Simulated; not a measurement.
Consider P in the black-P type structure (space group Cmce, No. 64; layered, stacked along the Cartesian y axis).

```
CELL_PARAMETERS angstrom
      1.65108    -5.34538     0.00000
      1.65108     5.34538     0.00000
      0.00000     0.00000     4.46666
ATOMIC_POSITIONS crystal
  P  0.40092 0.59908 0.58510
  P  0.59908 0.40092 0.41490
  P  0.90092 0.09908 0.91490
  P  0.09908 0.90092 0.08510
```

Computed with DFT with r2SCAN+rVV10, PAW potentials and a 500 eV plane-wave cutoff, no SOC.

For the base:

The band gap is zero and the In-plane lattice parameter a is 3.302 Å.

The change: a free-standing slab of 1 layer (4 atoms, 4 a layer) is cut normal to the stacking axis, with 15 Å of vacuum and the in-plane cell relaxed.

Q: How does this affect the gap character, band gap, in-plane lattice parameter a, thickness between the outermost nuclei and excess energy per area of both faces?

A: The gap character is direct at Γ; the band gap goes from zero to 1.02 eV; the in-plane lattice parameter a falls by 0.0146 Å (3.302 Å → 3.288 Å); the thickness between the outermost nuclei comes out as 2.09 Å; the excess energy per area of both faces (slab less bulk energy over the cell's area: twice a surface energy) amounts to 0.39 J/m² (uncertain by up to 0.04 J/m²).

The excess energy carries the mismatch between the slab's and the bulk's meshes. Whether these cells are dynamically stable was not tested. Gaps under 0.05 eV, about the width of the smearing, are given as zero. A zero or small gap of P can be the functional's error rather than a property of the material. k-point labels follow each cell's own Brillouin zone.
